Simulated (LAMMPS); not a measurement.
Simulation of a melt made from Cu (fcc), 2048 atoms, at 1900 K and 0 GPa, brought to that temperature within a few picoseconds.

Model: classical MD, pair style meam, file library.meam (library.meam-Cu), run in LAMMPS.

- state found = liquid
- density = 7.280 ± 0.008 g/cm³
- volume per atom = 14.49 ± 0.02 Å³
- enthalpy per atom = -2.756 ± 0.001 eV
- first peak of g(r) = 2.49 Å, height 2.5
- coordination number = 12.0 (counted to 3.50 Å)
- most common Cu-Cu-Cu angle = in the 3° bin centred on 52.5° (mean of all 96°)
- self-diffusion coefficient of Cu (not corrected for cell size; error set to 5 % at least) = (6.6 ± 0.3) × 10^-5 cm²/s
- mean frequency of the velocity spectrum = 5.1 THz
- cost = about 6 core-minutes (a rough figure)

Potential: file library.meam of the LAMMPS distribution; its header cites Baskes, Phys Rev B, 46, 2727-2742 (1992).

Caution: the potential MEAM library.meam-Cu is a first-neighbour MEAM set with a 4 Å cutoff, used here without a parameter file and away from the static properties it was fitted to.

States go by the mean squared displacement: a species diffuses where it passes 1.5 Å², still rises and gives D over 1e-6 cm²/s; a crystal has left its structure where atoms lie 0.35 Å off their sites on average or a cubic box changes its shape by 3 %.

Uncertainties are statistical and leave out the potential's own error.

```tsv
angle (°)	probability per degree, Cu-Cu-Cu
31.50	0.0000
34.50	0.0001
37.50	0.0008
40.50	0.0032
43.50	0.0069
46.50	0.0103
49.50	0.0119
52.50	0.0123
55.50	0.0119
58.50	0.0113
61.50	0.0107
64.50	0.0097
67.50	0.0081
70.50	0.0070
73.50	0.0073
76.50	0.0076
79.50	0.0078
82.50	0.0081
85.50	0.0085
88.50	0.0087
91.50	0.0089
94.50	0.0094
97.50	0.0097
100.5	0.0098
103.5	0.0096
106.5	0.0095
109.5	0.0094
112.5	0.0090
115.5	0.0086
118.5	0.0084
121.5	0.0080
124.5	0.0075
127.5	0.0073
130.5	0.0069
133.5	0.0066
136.5	0.0063
139.5	0.0060
142.5	0.0058
145.5	0.0054
148.5	0.0049
151.5	0.0045
154.5	0.0040
157.5	0.0036
160.5	0.0032
163.5	0.0027
166.5	0.0021
169.5	0.0017
172.5	0.0012
175.5	0.0008
178.5	0.0003
```
